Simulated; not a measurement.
YN (Fm-3m), HSE06, rigid bands: band gap 1.05 eV, N_c = 1.35e19 cm⁻³ and N_v = 3.37e19 cm⁻³ at 300 K, conductivity masses of 0.235 mₑ (electrons) and 0.485 mₑ (holes). Take k_BT = 0.02585 eV.

Q: Find the intrinsic carrier density and the intrinsic Fermi level.

A: n_i = √(N_c N_v) exp(−E_g/2k_BT) = 2.13e19 × exp(−20.31) = 3.2e10 cm⁻³. The level lies (k_BT/2) ln(N_v/N_c) = 12 meV from mid-gap (positive towards the conduction band). Each 0.1 eV added to the gap lowers n_i by a factor of 6.9.

Q: What built-in voltage has an abrupt junction with N_A = 1e16 and N_D = 1e18 cm⁻³, all dopants ionised?

A: V_bi = E_g/e − (k_BT/e) ln(N_c N_v/(N_A N_D)) = 1.05 − 0.02585 × 10.73 = 0.77 V. It follows the computed gap one for one.

Q: A film of it is 8 nm thick. Estimate the confinement energies in an infinite well.

A: ħ²π²/(2m t²) = 0.376 eV·nm²/(m/mₑ × t²) gives 25.0 meV for electrons and 12.1 meV for holes, so the gap would widen to about 1.09 eV. Finite barriers and nonparabolic bands lower this, and with several valleys or bands the heaviest mass along the normal sets the lowest level, not this average.

Rigid, parabolic bands with the computed gap; masses take one relaxation time for all states. Spin-orbit coupling is left out; where it splits the top of the valence band, N_v and the p-type Seebeck coefficient come out somewhat high without it. Geometry: cell and atoms relaxed with PBEsol.
